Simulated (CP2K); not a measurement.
A working CP2K input for TiPbO3 (Pm-3m, 5 atoms in the cell) (DFT LDA (Pade form), GPW, DZVP-MOLOPT-SR-GTH basis, GTH-PADE potentials (GTH_POTENTIALS)):

```
&GLOBAL
  PROJECT scf
  RUN_TYPE ENERGY_FORCE
  PRINT_LEVEL LOW
&END GLOBAL
&FORCE_EVAL
  METHOD Quickstep
  STRESS_TENSOR ANALYTICAL
  &DFT
    BASIS_SET_FILE_NAME BASIS_MOLOPT
    POTENTIAL_FILE_NAME GTH_POTENTIALS
    &QS
      METHOD GPW
      EPS_DEFAULT 1E-10
    &END QS
    &MGRID
      CUTOFF 600
      REL_CUTOFF 40
      NGRIDS 5
    &END MGRID
    &SCF
      SCF_GUESS ATOMIC
      EPS_SCF 1E-6
      MAX_SCF 100
      ADDED_MOS 7
      &DIAGONALIZATION
        ALGORITHM STANDARD
      &END DIAGONALIZATION
      &MIXING
        METHOD BROYDEN_MIXING
        ALPHA 0.3
        NBUFFER 12
        BETA 1.5
      &END MIXING
    &END SCF
    &KPOINTS
      SCHEME MONKHORST-PACK 5 5 5
    &END KPOINTS
    &XC
      &XC_FUNCTIONAL PADE
      &END XC_FUNCTIONAL
    &END XC
    &PRINT
      &MO
        EIGENVALUES T
        OCCUPATION_NUMBERS T
        NDIGITS 8
        FILENAME mo
        &EACH
          QS_SCF 0
        &END EACH
        ADD_LAST NUMERIC
      &END MO
      &MULLIKEN OFF
      &END MULLIKEN
    &END PRINT
  &END DFT
  &SUBSYS
    &CELL
      ABC 3.88133400 3.88133400 3.88133400
      ALPHA_BETA_GAMMA 90.00000000 90.00000000 90.00000000
      PERIODIC XYZ
    &END CELL
    &COORD
      Ti       1.94066700     1.94066700     1.94066700
      Pb       0.00000000     0.00000000     0.00000000
      O        1.94066700     0.00000000     1.94066700
      O        0.00000000     1.94066700     1.94066700
      O        1.94066700     1.94066700     0.00000000
    &END COORD
    &KIND Ti
      BASIS_SET DZVP-MOLOPT-SR-GTH
      POTENTIAL GTH-PADE-q12
    &END KIND
    &KIND Pb
      BASIS_SET DZVP-MOLOPT-SR-GTH
      POTENTIAL GTH-PADE-q4
    &END KIND
    &KIND O
      BASIS_SET DZVP-MOLOPT-SR-GTH
      POTENTIAL GTH-PADE-q6
    &END KIND
  &END SUBSYS
  &PRINT
    &FORCES ON
    &END FORCES
    &STRESS_TENSOR ON
    &END STRESS_TENSOR
  &END PRINT
&END FORCE_EVAL
```

The run converged in 17 iterations: free energy E − TS -2996.3907 eV; pressure 0.36 GPa. Each of these slips is then made, one at a time:

(1)
```diff
+      Pb       0.00000000     0.00000000     0.00000000
```

(2)
```diff
-      EPS_DEFAULT 1E-10
+      EPS_DEFAULT 1E-5
```

Q: What happens in each case?

A: 
(1) One atom entered twice. The program stopped before any SCF iteration, with the message: GEOMETRY wrong or EMAX_SPLINE too small! fist_neighbor_lists.F:606.

(2) A loose overall precision setting. The run converged in 17 iterations without an error; against the sound input the free energy goes down by 7.0 meV/atom, the pressure goes from 0.36 to -1.12 GPa and the largest force goes from 0.000 to 0.041 eV/Å.

The starting cell comes from a database of computed structures (which also holds hypothetical and non-ambient phases and stackings), without a prior relaxation at this level. Its lattice was rescaled by a random factor within 2.5 % of one. Spin polarisation is off, so a magnetic state, if there is one, cannot be reached. Values carry the incompleteness of an atom-centred basis.

Left out of this page: 5 runs of the series outside the window shown, repeating another row's setting, or not comparable.
